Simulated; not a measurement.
Band offset of ZnS/ZnSe (110) on ZnSe by the potential line-up, from a (110) superlattice of 11 layers of ZnS and 7 of ZnSe (both in the zinc blende type), in-plane lattice that of ZnSe; the cell holds Zn18S11Se7. Offsets are the edge of ZnSe less that of ZnS.

Levels used, each named beside its values: PBE (plane waves to 420 eV, PAW); HSE06 (plane waves to 420 eV, PAW). Geometries and values that name no level are of the first. Scalar-relativistic, without spin–orbit coupling; PBE gaps are too small against experiment. Its k-point mesh 6×4×1, Fermi–Dirac width 0.01 eV. HSE06 ran on meshes of its own (5×4×5); its edges and gaps are taken over the mesh and over extra points off it, mostly where PBE has its edges.

```tsv
quantity (eV)	ZnS	ZnSe
valence edge over the bulk's mean potential (HSE06)	1.103	0.737
conduction edge over the same (HSE06)	3.632	2.991
```

In the superlattice the mean electrostatic potential energy in ZnSe lies +0.712 eV against that in ZnS (PBE).

**Question.** Work out the offsets and the type of alignment.

**Answer.** Valence: 0.737 − (1.103) + (+0.712) = +0.35 eV. Conduction: 2.991 − (3.632) + (+0.712) = +0.07 eV. The junction is type II (staggered).
